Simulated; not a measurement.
Rock-salt InAs (model structure): lattice parameter a by level of theory

No measured value is used here.

| level (code) | value (Å) |
|---|---|
| LDA | 5.601 |
| PBE | 5.751 |
| PBE-D3(BJ) | 5.671 |
| r²SCAN | 5.683 |
| HSE06 | 5.673 |

HSE06: hybrids on metals are sensitive to the k mesh and can open a false gap. K meshes differ between the levels. The program's density-functional and Hartree–Fock values are scalar-relativistic unless marked +SOC, with PAW data made under PBE.

A model structure was made by putting elements into a prototype or built by hand; it is no filed structure, need not be a known phase, and can be a saddle point held by its symmetry.

The program is a first-principles code.
